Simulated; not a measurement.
```
CELL_PARAMETERS angstrom
      3.43849     0.00000     0.00000
      0.00000     3.78819     0.00000
      0.00000     0.00000     8.73140
ATOMIC_POSITIONS crystal
  V  0.50000 0.50000 0.40245
  V  0.00000 0.00000 0.60328
  Br 0.00000 0.50000 0.18404
  Br 0.50000 0.00000 0.81596
  O  0.50000 0.00000 0.46256
  O  0.00000 0.50000 0.53744
```
Moments meant for the start (each program seeds them in its own way; μB, in the order of the atoms V V Br Br O O): 2.0 2.0 0.0 0.0 0.0 0.0.

Method of the run: PBEsol+U, default PAW files made with PBE (plane waves; the unnamed code).

The set-up and first iterations of an unnamed-code log for VBrO (Pmm2, 6 atoms in the cell):

```
WARN dft: RAYON_NUM_THREADS=1 ignored (pool sized by the plan → 1); use --threads N
V: projections on atomic orbitals take those of the free atom [Ne] 3s2 3p6 3d3 4s2, of charge +0.00 (hamiltonian.pseudopotentials.projection_atoms) …
Br: projections on atomic orbitals take those of the free atom [Ar 3d10] 4s2 4p5, of charge +0.00 (hamiltonian.pseudopotentials.projection_atoms) …
O: projections on atomic orbitals take those of the free atom [He] 2s2 2p4, of charge +0.00 (hamiltonian.pseudopotentials.projection_atoms) …
Pseudopotentials: kind: paw
Pseudopotential: V, paw, valence charge 13
Pseudopotential: Br, paw, valence charge 7
   [... lines left out ...]
Bands: 34, of which v1, the nominal top of the filled ones, is band 26 counted from 1 (25 counted from 0)
Symmetry: 4 space group operations
Space group: Pmm2 (ITA 25), of the structure as read, at distance tolerance 4.8e-5 Å
Magnetic group: BNS 25.57 (UNI 155), of the structure as read, at distance tolerance 4.8e-5 Å
k-points: 24 of 90 (time reversal used)
PAW frozen core: V, regenerated for the run's functional, and the local potential with it
PAW frozen core: Br, regenerated for the run's functional, and the local potential with it
PAW frozen core: O, regenerated for the run's functional, and the local potential with it
Initial density: superposition of atomic densities (chi_scale 0.1, normalization cell, long waves kept (reshape's long-wave potential 0.07 eV rms))
Starting moments: Σ|m| = 4 μB on 2 of 6 sites
Initial wavefunctions: pseudopotential atomic-orbital guess
Eigensolver: davidson
Functional: x = pbesol(κ = 0.804, μ = 0.12345679012345678), c = pbesol(β = 0.046)
SCF iter   1: F=—  HF=-12364.895632 eV  |F-HF|=—  |Δ(HF+E_count)|=         —  Δρ=6.71e-2 (↑6.71e-2 ↓2.67e-2)  dr2=1.73e1  dr2_m=7.39e-1  M=4.000 μB ∫|m|=6.005 μB  β_m=1.00  ethr=3.10e-3  ⟨swp⟩=6.9  Hψ=6895  notcnv=0
all-band conjugate gradients solve this SCF's bands
preconditioner: auto → Kerker (q_TF=auto, 2.395 Å⁻¹)
spin=Collinear: Kerker preconditioning applied to the charge; magnetization (m = ρ↑ − ρ↓) channel mixes plain (no charge-response kernel on spin).
SCF iter   2: F=—  HF=-12364.247358 eV  |F-HF|=—  |Δ(HF+E_count)|=   6.48e-1  Δρ=2.03e-2 (↑2.03e-2 ↓1.52e-2)  dr2=2.54e0  dr2_m=1.03e-1  M=4.000 μB ∫|m|=5.507 μB  β_m=0.30  ethr=3.10e-3  ⟨swp⟩=2.6  Hψ=3547  notcnv=0  defer=80
SCF iter   3: F=—  HF=-12364.538535 eV  |F-HF|=—  |Δ(HF+E_count)|=   2.91e-1  Δρ=1.87e-2 (↑1.87e-2 ↓1.08e-2)  dr2=1.26e0  dr2_m=9.99e-2  M=4.000 μB ∫|m|=5.279 μB  β_m=0.30  ethr=3.10e-3  ⟨swp⟩=2.2  Hψ=1943  notcnv=0  defer=79
SCF iter   4: F=—  HF=-12364.746402 eV  |F-HF|=—  |Δ(HF+E_count)|=   2.08e-1  Δρ=2.41e-2 (↑2.41e-2 ↓7.37e-3)  dr2=1.14e0  dr2_m=1.74e-1  M=4.000 μB ∫|m|=5.123 μB  β_m=0.30  ethr=2.42e-3  ⟨swp⟩=2.0  Hψ=2270  notcnv=0  defer=95
   [... lines left out ...]
```

How does the run end?

The run converged in 25 iterations. Its thresholds were met; that alone does not show that basis and mesh suffice. It ends on: free energy E − TS (on the zero of these files) -12365.7280 eV; top of the valence band (on the code's own zero) 5.76 eV; gap on the k-point mesh 1.26 eV; pressure -0.73 GPa; largest force (vector length) 0.872 eV/Å; size of the cell's spin moment 4.00 μB; Hubbard energy 3.510 eV. The log goes on:

```
   [... lines left out ...]
SCF iter  19: F=—  HF=-12365.727968 eV  |F-HF|=—  |Δ(HF+E_count)|=   1.04e-8  Δρ=7.80e-6 (↑7.80e-6 ↓4.47e-6)  dr2=5.14e-7  dr2_m=6.77e-9  M=4.000 μB ∫|m|=4.268 μB  β_m=0.94  ethr=2.81e-9  ⟨swp⟩=2.1  Hψ=2231  notcnv=0  defer=106
SCF iter  20: F=—  HF=-12365.727968 eV  |F-HF|=—  |Δ(HF+E_count)|=   2.78e-9  Δρ=3.43e-6 (↑3.43e-6 ↓2.35e-6)  dr2=1.99e-7  dr2_m=1.47e-9  M=4.000 μB ∫|m|=4.268 μB  β_m=0.97  ethr=9.89e-10  ⟨swp⟩=2.1  Hψ=2226  notcnv=0  defer=106
SCF iter  21: F=-12365.727968 eV  HF=-12365.727968 eV  |F-HF|=7.72e-8  |Δ(HF+E_count)|=  6.29e-10  Δρ=4.38e-6 (↑4.38e-6 ↓2.44e-6)  dr2=9.76e-8  dr2_m=1.28e-9  M=4.000 μB ∫|m|=4.268 μB  ethr=1.92e-10  ⟨swp⟩=9.9  Hψ=6146  notcnv=0
SCF 1 converged in 21 iterations: F = -12365.727968 eV  dr2 = 9.76e-8
Crystal: 6 atoms, lattice volume = 113.732 Å³
Symmetry: 2 space group operations
k-points: 30 of 90 (time reversal used)
Initial density: read from a saved state, or passed on in memory by an earlier SCF of this step, an earlier step, the calling program or the single point that …
Starting moments: Σ|m| = 4 μB on 2 of 6 sites; this step starts from the density that it was given
Initial wavefunctions: those read from a saved state, or passed on in memory by an earlier step or the calling program
iter 1 solved again at ethr=1.88e-10 eV; its pass at ethr=1.92e-6 eV (dr2=9.77e-8 eV) is discarded
SCF iter   1: F=—  HF=-12365.727968 eV  |F-HF|=—  |Δ(HF+E_count)|=         —  Δρ=4.38e-6 (↑4.38e-6 ↓2.44e-6)  dr2=9.77e-8  dr2_m=1.28e-9  M=4.000 μB ∫|m|=4.268 μB  ethr=1.88e-10  ⟨swp⟩=1.0  Hψ=9845  notcnv=0
   [... lines left out ...]
preconditioner: auto → Resta (q_TF=auto, 2.395 Å⁻¹)
spin=Collinear: Resta preconditioning applied to the charge; magnetization (m = ρ↑ − ρ↓) channel mixes plain (no charge-response kernel on spin).
Absolute magnetization: 4.2667 μB (∫|ρ↑−ρ↓|, with the PAW one-centre terms)
Free energy (F): -12365.727968 eV
Fermi energy:    6.385386 eV
   [... lines left out ...]
  atom   5  O      0.00000000     0.00000000     0.23049168
  atom   6  O      0.00000000     0.00000000     0.26391267
--- Stress (GPa, compression-positive) ---
       -1.414800       0.000000      -0.000000
        0.000000      -0.040372      -0.000000
       -0.000000      -0.000000      -0.749472
  P = ⅓ Tr σ = -0.7349 GPa (-7.349 kbar)
  The stress holds the Pulay correction. Without it, at fixed plane waves, as pw.x and ABINIT print it: P = -0.9908 GPa
Occupation matrices written to occupation_matrices
```

The starting cell comes from a database of computed structures (which also holds hypothetical and non-ambient phases and stackings), without a prior relaxation at this level. Its lattice was rescaled by up to half a per cent. One atom was moved a little off its site on purpose. The magnetic order is the one reached from the typed start; others were not searched systematically. With U or open f shells several self-consistent states can exist. The unnamed code's pressure includes its estimate of the finite-basis (Pulay) stress.

The run was DFT, PBEsol+U, plane waves, default PAW files made with PBE. Main settings of its input:

| key | value |
|---|---|
| basis.ecutwfc | 420 eV |
| kpoints.mp_grid.grid | 6 5 3 |
| hamiltonian.xc | pbesol |
| hamiltonian.pseudopotentials | {kind: paw} (the program's default PAW files) |
| hamiltonian.hubbard.sites | [{species: V, l: d, u_eff: 3.25}] eV |
| magnetization.spin_polarized | true |
| scf.occupations.method | fermi_dirac |
| scf.occupations.width | 0.01 eV |

These are the values that this program gave, and no reference: magnets with a U can end in a higher state.

Keys are those of the unnamed code.
